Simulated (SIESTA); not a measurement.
**Worked example: self-consistent single point of AlN (P6_3mc, 4 atoms in the cell) in SIESTA**

Method of the run: GGA PBE, numerical atomic orbitals DZP, PseudoDojo PBE standard norm-conserving potentials (rewritten from UPF to PSML) (SIESTA).

Input:

```
# files in the folder: Al.psml N.psml (PseudoDojo PBE standard)
SystemName  AlN
SystemLabel AlN

NumberOfAtoms                4
NumberOfSpecies              2
%block ChemicalSpeciesLabel
  1 13 Al
  2 7 N
%endblock ChemicalSpeciesLabel
LatticeConstant              1.0 Ang
%block LatticeVectors
     3.102936000    0.000000000    0.000000000
    -1.551468000    2.687221000    0.000000000
     0.000000000    0.000000000    4.975821000
%endblock LatticeVectors
AtomicCoordinatesFormat      Ang
%block AtomicCoordinatesAndAtomicSpecies
     1.551469551    0.895739438    2.484377667  1
    -0.000001551    1.791481562    4.972288167  1
     1.551469551    0.895739438    4.382255313  2
    -0.000001551    1.791481562    1.894344813  2
%endblock AtomicCoordinatesAndAtomicSpecies

XC.functional                GGA
XC.authors                   PBE
PAO.BasisSize                DZP
PAO.EnergyShift              0.005 Ry
MeshCutoff                   300 Ry
%block kgrid.MonkhorstPack
   10   0   0  0.0
    0  10   0  0.0
    0   0   6  0.0
%endblock kgrid.MonkhorstPack
OccupationFunction           FD
ElectronicTemperature        10 K

MaxSCFIterations             150
SCF.Mixer.Method             Pulay
SCF.Mixer.Weight             0.25
SCF.Mixer.History            8
SCF.DM.Tolerance             1.0E-04
Diag.ParallelOverK           true
WriteForces                  true
```

The program printed (abridged):

```
reinit: Reading from file input.fdf

reinit: System Name: AlN
reinit: System Label: AlN

coor:   Atomic-coordinates input format  =     Cartesian coordinates
coor:                                          (in Angstroms)

siesta: Atomic coordinates (Bohr) and species
siesta:      2.93185   1.69270   4.69479  1        1
siesta:     -0.00000   3.38541   9.39626  1        2
siesta:      2.93185   1.69270   8.28126  2        3
siesta:     -0.00000   3.38541   3.57979  2        4

siesta: System type = bulk

initatomlists: Number of atoms, orbitals, and projectors:      4    52    52

siesta: ******************** Simulation parameters ****************************
redata: Spin configuration                          = none
redata: Time-Reversal Symmetry                      = T
redata: Number of Atomic Species                    =        2
redata: Mesh Cutoff                                 =   300.0000 Ry
redata: Net charge of the system                    =     0.0000 |e|
redata: Min. number of SCF Iter                     =        0
redata: Max. number of SCF Iter                     =      150
redata: SCF convergence failure will abort job
redata: SCF mix quantity                            = Hamiltonian
redata: Mix DM or H after convergence               =   F
redata: Recompute H after scf cycle                 =   F
redata: Mix DM in first SCF step                    =   T
redata: No kicks to SCF
redata: DM Mixing Weight for Kicks                  =     0.5000
redata: Require Harris convergence for SCF          =   F
redata: Harris energy tolerance for SCF             =     0.000100 eV
redata: Require DM convergence for SCF              =   T
redata: DM tolerance for SCF                        =     0.000100
redata: Require EDM convergence for SCF             =   F
redata: EDM tolerance for SCF                       =     0.001000 eV
redata: Require H convergence for SCF               =   T
redata: Hamiltonian tolerance for SCF               =     0.001000 eV
redata: Require (free) Energy convergence for SCF   =   F
redata: (free) Energy tolerance for SCF             =     0.000100 eV
redata: Using DFT-D3 dispersion                     =   F
redata: Using Saved Data (generic)                  =   F
redata: Method of Calculation                       = Diagonalization
redata: Electronic Temperature                      =    10.0000 K
redata: Number of TDED substeps                     =        3
redata: Dynamics option                             = Single-point calculation
redata: Save all siesta data in one NC              =   F
redata: ***********************************************************************

%block SCF.Mixers
  Pulay
%endblock SCF.Mixers

%block SCF.Mixer.Pulay
  # Mixing method
  method pulay
  variant stable

  # Mixing options
  weight 0.2500
  weight.linear 0.2500
  history 8
%endblock SCF.Mixer.Pulay

DM_history_depth set to one: no extrapolation allowed by default for geometry relaxation
Size of DM history Fstack: 1
Total number of electrons:    16.000000
Total ionic charge:    16.000000

* ProcessorY, Blocksize:    1  53

* Orbital distribution balance (max,min):    52    52

k-point displ. along   1 input, could be:     0.00    0.50
k-point displ. along   2 input, could be:     0.00    0.50
k-point displ. along   3 input, could be:     0.00    0.50
 Kpoints in:          360 . Kpoints trimmed:          338

siesta: k-grid: Number of k-points = 338
siesta: k-points from Monkhorst-Pack grid
siesta: k-cutoff (effective) =    14.927 Ang
siesta: k-point supercell and displacements
siesta: k-grid:    10     0     0      0.000
siesta: k-grid:     0    10     0      0.000
siesta: k-grid:     0     0     6      0.000

diag: Algorithm                                     = D&C
diag: Parallel over k                               =   F
diag: Use parallel 2D distribution                  =   F
diag: Parallel block-size                           = 53
diag: Parallel distribution                         =     1 x     1
diag: Used triangular part                          = Lower
diag: Absolute tolerance                            =  0.100E-15
diag: Orthogonalization factor                      =  0.100E-05
diag: Memory factor                                 =  1.0000

superc: Internal auxiliary supercell:     9 x     9 x     5  =     405
superc: Number of atoms, orbitals, and projectors:   1620  21060  21060

                        Single-point calculation

superc: Internal auxiliary supercell:     9 x     9 x     5  =     405
superc: Number of atoms, orbitals, and projectors:   1620  21060  21060

outcell: Unit cell vectors (Ang):
        3.102936    0.000000    0.000000
       -1.551468    2.687221    0.000000
        0.000000    0.000000    4.975821

outcell: Cell vector modules (Ang)   :    3.102936    3.102936    4.975821
outcell: Cell angles (23,13,12) (deg):     90.0000     90.0000    120.0000
outcell: Cell volume (Ang**3)        :     41.4898
new_DM -- step:     1
Initializing Density Matrix...

Attempting to read DM from file... Failed...
DM filled with atomic data:

InitMesh: MESH = 30 x 30 x 54 = 48600
InitMesh: Mesh cutoff (required, used) =   300.000   325.507 Ry

stepf: Fermi-Dirac step function

        iscf     Eharris(eV)        E_KS(eV)     FreeEng(eV)     dDmax    Ef(eV) dHmax(eV)
   scf:    1     -670.498237     -690.254199     -690.254199  1.449700 -5.348540  8.767000
   scf:    2     -698.068635     -694.836722     -694.836722  0.136605 -4.271092  3.144717
   scf:    3     -695.720526     -695.491549     -695.491549  0.080169 -6.169290  0.053335
   scf:    4     -695.492054     -695.491812     -695.491812  0.002794 -6.164711  0.048969
   scf:    5     -695.492432     -695.492185     -695.492185  0.015943 -6.122767  0.000875
   scf:    6     -695.492185     -695.492185     -695.492185  0.000229 -6.122670  0.000391
   scf:    7     -695.492185     -695.492185     -695.492185  0.000056 -6.122848  0.000823

SCF Convergence by DM+H criterion
max |DM_out - DM_in|         :     0.0000559626
max |H_out - H_in|      (eV) :     0.0008228954
SCF cycle converged after 7 iterations

Using DM_out to compute the final energy and forces

siesta: E_KS(eV) =             -695.4922

siesta: E_KS - E_eggbox =      -695.4922

siesta: Atomic forces (eV/Ang):
     1    0.000013   -0.000006   -0.001691
     2   -0.000013    0.000006   -0.001691
     3    0.000051   -0.000028    0.001512
     4   -0.000051    0.000028    0.001512
   Tot   -0.000000   -0.000000   -0.000357
   Max    0.001691
   Res    0.000926    sqrt( Sum f_i^2 / 3N )
   Max    0.001691    constrained

Stress tensor Voigt[x,y,z,yz,xz,xy] (kbar):      -70.68      -70.68      -66.08        0.00       -0.00        0.00
(Free)E + p*V (eV/cell)     -693.7017
Target enthalpy (eV/cell)     -695.4922

siesta: Program's energy decomposition (eV):
siesta: Ebs     =      -215.299573
siesta: Eions   =      1191.183206
siesta: Ena     =       322.716354
siesta: Ekin    =       445.100145
siesta: Enl     =       -34.242437
siesta: Eso     =         0.000000
siesta: Edftu   =         0.000000
siesta: DEna    =        -8.741764
siesta: DUscf   =         2.256632
siesta: DUext   =         0.000000
siesta: Ex      =      -211.158537
siesta: Ec      =       -20.239373
siesta: Exc     =      -231.397910
siesta: Eharris =      -695.492185
siesta: Etot    =      -695.492185
siesta: FreeEng =      -695.492185

siesta: Stress tensor (static) (eV/Ang**3):
siesta:    -0.044113    0.000000   -0.000000
siesta:     0.000000   -0.044113    0.000000
siesta:    -0.000000    0.000000   -0.041241

siesta: Cell volume =         41.489763 Ang**3

siesta: Pressure (static):
siesta:                Solid            Molecule  Units
siesta:           0.00047002          0.00047018  Ry/Bohr**3
siesta:           0.04315569          0.04316983  eV/Ang**3
siesta:          69.14303368         69.16569421  kBar
```

The run converged in 7 iterations.

The starting cell comes from a database of computed structures (which also holds hypothetical and non-ambient phases and stackings), without a prior relaxation at this level. Its lattice was rescaled by a random factor within 2.5 % of one. Values carry the incompleteness of an atom-centred basis. With a pressure of about 7 GPa the cell is away from its equilibrium volume at this level.

Cost on one core of a shared machine: roughly 60 s.
